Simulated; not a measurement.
Cost and result by functional for the adsorption energy of CH3 on the 1x1 (110) surface of 3C silicon carbide (cut with top plane C + Si), one in a 2x2 cell, started at the site 'over Si at depth 1.5 Å', in the program (plane waves, PAW). Single points on the PBE structure, on one kind of machine; costs are rough ratios of the slab run's core time (references not counted) to the cheapest single point. r2SCAN's cost holds its higher cutoff (500 against 420 eV). Differences are taken against r2SCAN for comparison alone: no measured value is at hand, so the table doesn't rank accuracy.

Host crystal: 3C silicon carbide, with a band gap (PBE, scalar-relativistic without spin-orbit coupling).

Set-up: 52 atoms, 7.7 Å thick at the start under the adsorbate (thin: gaps and levels are the slab's own); mesh 3x3x1; 0.01 eV smearing; dipole correction on; 24 atoms held, the rest relaxed; no symmetry held; spin-polarised, no spin-orbit, no U, no dispersion correction. The slab shows no gap over 0.04 eV on its mesh. The starting moment vanished. At the end it is bonded to C. In PBE it is, or lies within 0.03 eV of, the lowest of the starts that converged. These notes are the PBE run's. r2SCAN: The program's check for a lower electronic state was not made. Adsorption energies are against CH4(g) − ½ H2(g). A negative adsorption energy means that the adsorbate is more stable on the surface than in its reference.

| functional | relative cost | adsorption energy (eV) | less r2SCAN (eV) |
|---|---|---|---|
| RPBE | 1 | -0.09 | 0.15 |
| r2SCAN | 1 | -0.24 | 0.00 |
| PBE (the relaxed run's value) | – | -0.31 | -0.07 |

The values span 0.22 eV, while the single points' costs differ by a factor of roughly 1. Differences are of unrounded values.

The program is a code for electronic structure.
